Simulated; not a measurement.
# Convergence test for NiSi2 (P1, 3 atoms in the cell)

```
NiSi2
1.0
    0.00000     2.70500     2.70500
    2.70500     0.00000     2.70500
    2.70500     2.70500     0.00000
Si Ni
2 1
Direct
  0.25159   0.27129   0.23782
  0.74035   0.74185   0.75848
  0.00806   0.98686   0.00369
```

Level of theory: PBE, PAW files (plane waves).

The starting cell has typed, rounded lattice constants, without a prior relaxation at this level. Its atoms were displaced at random from the sites of space group no. 225. Spin polarisation is off. In the base run, with a pressure of about 4 GPa the cell is away from its equilibrium volume at this level. The program's pressure includes its estimate of the finite-basis (Pulay) stress.

Held fixed: hamiltonian.xc = pbe; hamiltonian.pseudopotentials = {kind: paw} (an earlier, softer set of the program's PAW files); scf.occupations.method = gaussian; scf.occupations.width = 0.0147 Ry.

ΔF is the free energy per atom less that of the last row (21 21 21).

| kpoints.mp_grid.grid | ΔF (meV/atom) | pressure (GPa) | largest force (eV/Å) | k-points | iterations |
|---|---|---|---|---|---|
| 1 1 1 | 7888.9 | 129.32 | 3.338 | 1 | 14 |
| 2 2 2 | 391.0 | 6.73 | 1.450 | 8 | 9 |
| 3 3 3 | 96.4 | 3.78 | 0.870 | 14 | 10 |
| 4 4 4 | 28.8 | 4.57 | 0.810 | 36 | 9 |
| 5 5 5 | 14.1 | 4.01 | 1.009 | 63 | 9 |
| 6 6 6 | 1.42 | 4.24 | 1.015 | 112 | 9 |
| 7 7 7 | -4.2 | 3.56 | 1.014 | 172 | 9 |
| 8 8 8 | -0.44 | 3.73 | 0.963 | 260 | 9 |
| 9 9 9 | -0.40 | 3.95 | 0.989 | 365 | 9 |
| 10 10 10 | -0.19 | 3.77 | 1.009 | 504 | 9 |
| 12 12 12 | 0.19 | 3.72 | 0.986 | 868 | 9 |
| 14 14 14 | 0.01 | 3.78 | 0.994 | 1376 | 9 |
| 17 17 17 | -0.06 | 3.77 | 0.994 | 2457 | 9 |
| 21 21 21 | 0.00 | 3.77 | 0.992 | 4631 | 9 |

Energy within 1 meV/atom of the last row: from kpoints.mp_grid.grid = 8 8 8 on; the one before it is off by 4.2 meV/atom.

Largest force within 0.005 eV/Å of the last row: from kpoints.mp_grid.grid = 14 14 14 on; the one before it is off by 0.0062 eV/Å. The value it settles on is 0.992 eV/Å at this level of theory and with the other settings as held.

Left out of this page: 1 run of the series stopped by limits of time or memory.

Keys are those of the program.
